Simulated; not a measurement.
Input:

```xyz
2
Lattice="3.4432 0.0000 0.0000 1.7216 2.9819 0.0000 1.7216 -0.9940 2.7694" Properties=species:S:1:pos:R:3 pbc="T T T"
B      0.0000     0.0000    -0.0034
As     3.4432     0.0000     2.0804
```

No spin polarisation.

The values are results of PBE/PAW, without spin-orbit coupling, not measurements. k-mesh 12×12×12 (Γ-centred); smearing 0.05 eV (Fermi–Dirac).

### Question
Predict the gap character and in-plane stress.

### Answer
The gap character is indirect, Γ → F–Γ (18 % along) and the mean in-plane stress (compression positive) comes out as -4.2 GPa.

The cells carry an imposed strain or load. Whether these cells are dynamically stable was not tested. The cell was made from BAs in the zinc blende structure (space group F-43m, No. 216) by this change: biaxial strain +1.25 %, plane normal [111], relaxed out of plane.
